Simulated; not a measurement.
The work function (top / bottom face where they differ) in a series of structures.

Cell A: a slab of Ru (hcp, P6₃/mmc) cut along (0001), 21 atoms, hexagonal cell of 5.44 Å (25.7 Å²), symmetry P3m1, 10.1 Å thick under 16 Å of vacuum, in-plane vectors held at the crystal's; planes from bottom to top: Ru4 × 5 | F; added, foreign or displaced atoms, above the top plane: F bound to 3 Ru at 2.28 Å; spin state with PBE: run without spin, k-point mesh 10×10×1.
```xyz
21
Lattice="5.4439 0.0000 0.0000 2.7219 4.7145 0.0000 0.0000 0.0000 25.8934" Properties=species:S:1:pos:R:3 pbc="T T T"
Ru    -0.0011    -0.0006     8.0698
Ru     2.7230    -0.0006     8.0698
Ru     1.3610     2.3585     8.0698
Ru     4.0829     2.3573     8.0815
Ru     5.4458     1.5704    10.1362
Ru     2.7200     1.5704    10.1362
Ru     6.8048     3.9288    10.1366
Ru     4.0829     3.9311    10.1362
Ru    -0.0067    -0.0039    12.2951
Ru     2.7286    -0.0039    12.2951
Ru     1.3610     2.3650    12.2951
Ru     4.0829     2.3573    12.2998
Ru     5.4398     1.5739    14.4547
Ru     2.7260     1.5739    14.4547
Ru     6.8048     3.9288    14.5150
Ru     4.0829     3.9241    14.4547
Ru     0.0288     0.0166    16.5283
Ru     2.6931     0.0166    16.5283
Ru     1.3610     2.3240    16.5283
Ru     4.0829     2.3573    16.5032
F      1.3610     0.7858    18.2081
```

Cell B: a slab of Ru (hcp, P6₃/mmc) cut along (0001), 6 atoms, hexagonal cell of 2.72 Å (6.4 Å²), symmetry P3m1, 10.0 Å thick under 16 Å of vacuum, in-plane vectors held at the crystal's; planes from bottom to top: Ru × 5 | F; added, foreign or displaced atoms, above the top plane: F bound to 3 Ru at 2.22 Å; spin state with PBE: run without spin, k-point mesh 20×20×1.
```xyz
6
Lattice="2.7219 0.0000 0.0000 1.3610 2.3573 0.0000 0.0000 0.0000 25.8934" Properties=species:S:1:pos:R:3 pbc="T T T"
Ru     0.0000     0.0000     8.0546
Ru     2.7219     1.5715    10.1073
Ru     0.0000     0.0000    12.2683
Ru     2.7219     1.5715    14.4536
Ru     0.0000     0.0000    16.5091
F      1.3610     0.7858    18.0762
```

Computed with an electronic-structure code (plane waves, PAW), the program's default PAW set, cutoff 420 eV, 500 eV for r2SCAN. The structures are at rest with PBE, within the held lattices; other levels are single points on them. Neutral cells; Fermi-Dirac smearing of at most 0.10 eV in the solids, energies taken to zero width. The lattices are those relaxed with PBE, so at other levels the solids can be strained, which adds to the spread. Larger cells are relaxed from a start prepared with the learned potential CHGNet till forces fall under 0.03 eV/Å, which some starts already meet. The structures are the rest points that the relaxations reached, not proven lowest. No Hubbard U is applied. No correction for cell size. Spin-orbit coupling is left out. A dispersion term ran beside these levels; it doesn't touch the electrons. Vacuum level less Fermi level; the slabs are metallic.

Predict the work function (top / bottom face where they differ) (eV) of each cell with r2SCAN.


| system | r2SCAN |
|---|---|
| A | 5.65 / 4.99 |
| B | 7.83 / 4.97 |

With r2SCAN the top face's value of B exceeds that of A by 2.18 eV.

How do the other levels compare?


```json
[
 {"system": "A", "PBE": "5.57 / 4.98"},
 {"system": "B", "PBE": "7.49 / 4.96"}
]
```

With PBE the top face's value of B exceeds that of A by 1.92 eV.

The program is a first-principles code.
